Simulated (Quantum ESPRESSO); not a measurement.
## Worked example: self-consistent single point of Sr4Nb2O9 (P1, 30 atoms in the cell) in Quantum ESPRESSO

Method: PBEsol, PseudoDojo standard norm-conserving (PBESOL) pseudopotentials (plane waves; Quantum ESPRESSO).

This input was run:

```fortran
&control
  calculation = 'scf'
  prefix = 'run'
  outdir = './out'
  pseudo_dir = './'
  tprnfor = .true.
  tstress = .true.
/
&system
  ibrav = 0
  nat = 30
  ntyp = 3
  ecutwfc = 85
  occupations = 'smearing'
  smearing = 'gauss'
  degauss = 0.0036749
/
&electrons
  conv_thr = 1.0d-9
/
ATOMIC_SPECIES
Sr    87.6200  Sr.upf
Nb    92.9064  Nb.upf
O     15.9990  O.upf
CELL_PARAMETERS bohr
  11.1050889549     0.0000000000     0.0000000000
   5.4387187141     9.6943365933     0.0000000000
   0.3253579263     0.0330607585    27.7351890777
ATOMIC_POSITIONS alat
Sr    1.0718714308    0.5532708938    2.2956960139
Sr    0.5900182739    0.3074381882    2.0122024440
Sr    0.5037921616    0.3292658508    1.4000351554
Sr    0.0709735328    0.0109920609    1.9053085598
Sr    0.5164161804    0.8581379669    0.6276768919
Sr    1.0142914480    0.0317247775    1.3119725770
Sr    1.0105285219    0.5899527218    0.9847224452
Sr    0.5370822185    0.2682901902    0.1777235701
Nb    0.5620794307    0.8557149427    2.4910271046
Nb    1.0391849740    0.5580841851    1.6686185271
Nb    0.5276970085    0.2727873197    0.8233326602
Nb    1.0269812247    0.5675072244    0.4048231235
O     0.8519437021    0.1557584523    2.3178240470
O     0.3351891575    0.0868932939    2.3422497990
O     0.8693747318    0.6468586386    1.9565826589
O     0.8751309575    0.8288808692    1.5396715355
O     1.2116041816    0.3849170194    1.9271119152
O     0.5083443708    0.5779426225    2.3338081792
O     1.3601751306    0.6583994677    1.6199168742
O     1.0951524469    0.4330269641    1.3420177505
O     0.2870177000    0.1347406925    0.9876445443
O     0.2835274277    0.4668189717    0.6239805613
O     0.7560054741    0.0858008576    0.9717353377
O     0.8322635543    0.2833866743    1.6595275518
O     0.5738584463    0.5345200524    1.0144429410
O     0.7978491737    0.3886587056    0.5987805778
O     1.2633288592    0.7509821313    0.2325691237
O     0.7645712587    0.6607347452    0.2102412890
O     0.9699386631    0.8577645387    0.5853688919
O     1.0821257069    0.2823338686    0.2197318675
K_POINTS automatic
3 3 1  0 0 0
```

Log, with long lists cut:

```
     G-vector sticks info
     --------------------
     sticks:   dense  smooth     PW     G-vecs:    dense   smooth      PW
     Sum        2907    2907    785               316039   316039   44479

     bravais-lattice index     =            0
     lattice parameter (alat)  =      11.1051  a.u.
     unit-cell volume          =    2985.8726 (a.u.)^3
     number of atoms/cell      =           30
     number of atomic types    =            3
     number of electrons       =       240.00
     number of Kohn-Sham states=          144
     kinetic-energy cutoff     =      85.0000  Ry
     charge density cutoff     =     340.0000  Ry
     scf convergence threshold =      1.0E-09
     mixing beta               =       0.7000
     number of iterations used =            8  plain     mixing
     Exchange-correlation= PBESOL
                           (   1   4  10   8   0   0   0)

     crystal axes: (cart. coord. in units of alat)
               a(1) = (   1.000000   0.000000   0.000000 )
               a(2) = (   0.489750   0.872963   0.000000 )
               a(3) = (   0.029298   0.002977   2.497521 )

     reciprocal axes: (cart. coord. in units 2 pi/alat)
               b(1) = (  1.000000 -0.561020 -0.011062 )
               b(2) = (  0.000000  1.145523 -0.001365 )
               b(3) = (  0.000000  0.000000  0.400397 )

     ./Sr.upf
     Pseudo is Norm-conserving + core correction, Zval = 10.0
     Using radial grid of 1834 points,  6 beta functions with:

     ./Nb.upf
     Pseudo is Norm-conserving + core correction, Zval = 13.0
     Using radial grid of 1660 points,  6 beta functions with:

     ./O.upf
     Pseudo is Norm-conserving + core correction, Zval =  6.0
     Using radial grid of  936 points,  5 beta functions with:

     atomic species   valence    mass     pseudopotential
     Sr               10.00    87.62000     Sr( 1.00)
     Nb               13.00    92.90640     Nb( 1.00)
     O                 6.00    15.99900     O ( 1.00)

     No symmetry found

   Cartesian axes

     site n.     atom                  positions (alat units)
         1        Sr     tau(   1) = (   1.0718714   0.5532709   2.2956960  )
         2        Sr     tau(   2) = (   0.5900183   0.3074382   2.0122024  )
         3        Sr     tau(   3) = (   0.5037922   0.3292659   1.4000352  )
         4        Sr     tau(   4) = (   0.0709735   0.0109921   1.9053086  )
         5        Sr     tau(   5) = (   0.5164162   0.8581380   0.6276769  )
         6        Sr     tau(   6) = (   1.0142914   0.0317248   1.3119726  )
   [... 19 lines left out ...]
        26        O      tau(  26) = (   0.7978492   0.3886587   0.5987806  )
        27        O      tau(  27) = (   1.2633289   0.7509821   0.2325691  )
        28        O      tau(  28) = (   0.7645713   0.6607347   0.2102413  )
        29        O      tau(  29) = (   0.9699387   0.8577645   0.5853689  )
        30        O      tau(  30) = (   1.0821257   0.2823339   0.2197319  )

     number of k points=     5  Gaussian smearing, width (Ry)=  0.0037
                       cart. coord. in units 2pi/alat
        k(    1) = (   0.0000000   0.0000000   0.0000000), wk =   0.2222222
        k(    2) = (   0.0000000   0.3818411  -0.0004552), wk =   0.4444444
        k(    3) = (   0.3333333  -0.1870067  -0.0036874), wk =   0.4444444
        k(    4) = (   0.3333333   0.1948344  -0.0041425), wk =   0.4444444
        k(    5) = (   0.3333333  -0.5688479  -0.0032322), wk =   0.4444444

     Dense  grid:   316039 G-vectors     FFT dimensions: (  72,  72, 180)

     Initial potential from superposition of free atoms

     starting charge     239.9294, renormalised to     240.0000

     Self-consistent Calculation

     iteration #  1     ecut=    85.00 Ry     beta= 0.70
     Davidson diagonalization with overlap
     ethr =  1.00E-02,  avg # of iterations =  7.0

     total energy              =   -1635.16357818 Ry
     estimated scf accuracy    <      13.13749096 Ry

     iteration #  2     ecut=    85.00 Ry     beta= 0.70
     Davidson diagonalization with overlap
     ethr =  5.47E-03,  avg # of iterations =  7.0

     total energy              =   -1611.19250816 Ry
     estimated scf accuracy    <     231.94189208 Ry

     iteration #  3     ecut=    85.00 Ry     beta= 0.70
     Davidson diagonalization with overlap
     ethr =  5.47E-03,  avg # of iterations =  7.0

     total energy              =   -1609.03885873 Ry
     estimated scf accuracy    <    1003.82733152 Ry

   [... 18 blocks of this kind left out ...]

     iteration # 22     ecut=    85.00 Ry     beta= 0.70
     Davidson diagonalization with overlap
     ethr =  7.17E-12,  avg # of iterations =  3.0

     total energy              =   -1642.16819856 Ry
     estimated scf accuracy    <          4.3E-09 Ry

     iteration # 23     ecut=    85.00 Ry     beta= 0.70
     Davidson diagonalization with overlap
     ethr =  1.80E-12,  avg # of iterations =  2.0

     End of self-consistent calculation

          k = 0.0000 0.0000 0.0000 ( 39547 PWs)   bands (ev):

   -46.8380 -46.4693 -46.4263 -45.4862 -24.7848 -24.7570 -24.2437 -24.1481
   -23.9132 -23.8542 -23.7219 -23.4463 -23.0086 -22.9741 -22.9658 -22.7020
   -22.6784 -22.6670 -22.6590 -22.6469 -22.6358 -21.6787 -21.6468 -21.6018
   [... 15 lines left out ...]

          k = 0.0000 0.3818-0.0005 ( 39524 PWs)   bands (ev):

   -46.8380 -46.4693 -46.4263 -45.4862 -24.7848 -24.7578 -24.2443 -24.1477
   -23.9003 -23.8494 -23.7364 -23.4526 -23.0089 -22.9744 -22.9654 -22.7010
   -22.6776 -22.6660 -22.6591 -22.6460 -22.6360 -21.6779 -21.6465 -21.6026
   [... 15 lines left out ...]

   [... 3 blocks of this kind left out ...]

     the Fermi energy is     9.8882 ev

!    total energy              =   -1642.16819857 Ry
     estimated scf accuracy    <          2.5E-10 Ry
     smearing contrib. (-TS)   =      -0.00000000 Ry
     internal energy E=F+TS    =   -1642.16819857 Ry

     The total energy is F=E-TS. E is the sum of the following terms:
     one-electron contribution =    -433.49992815 Ry
     hartree contribution      =     345.79423051 Ry
     xc contribution           =    -385.54834054 Ry
     ewald contribution        =   -1168.91416038 Ry

     convergence has been achieved in  23 iterations

     Forces acting on atoms (cartesian axes, Ry/au):

     atom    1 type  1   force =     0.00005668   -0.00163311   -0.00676214
     atom    2 type  1   force =    -0.00236737    0.00407850    0.00548951
     atom    3 type  1   force =    -0.00387754   -0.00059287    0.00391391
     atom    4 type  1   force =     0.00209103    0.00032615   -0.00644734
     atom    5 type  1   force =     0.00005455    0.00371720    0.00320125
     atom    6 type  1   force =     0.00312993    0.00186339   -0.00156803
   [... 19 lines left out ...]
     atom   26 type  3   force =     0.00403695    0.00583628   -0.00025370
     atom   27 type  3   force =    -0.00712824   -0.00746892    0.00161116
     atom   28 type  3   force =     0.00939127   -0.00245287    0.00667539
     atom   29 type  3   force =     0.00582060   -0.00853807   -0.00312665
     atom   30 type  3   force =    -0.00402927    0.00699854    0.00735989

     Total force =     0.099088     Total SCF correction =     0.000047

          total   stress  (Ry/bohr**3)                   (kbar)     P=      -74.41
  -0.00051861  -0.00000396   0.00000101          -76.29       -0.58        0.15
  -0.00000396  -0.00050694   0.00000965           -0.58      -74.57        1.42
   0.00000101   0.00000965  -0.00049189            0.15        1.42      -72.36

   JOB DONE.
```

The run converged in 23 iterations.

The starting cell comes from a database of computed structures (which also holds hypothetical and non-ambient phases and stackings), without a prior relaxation at this level. With a pressure of about -7 GPa the cell is away from its equilibrium volume at this level.

Cost on one core of a shared machine: roughly 20 min.
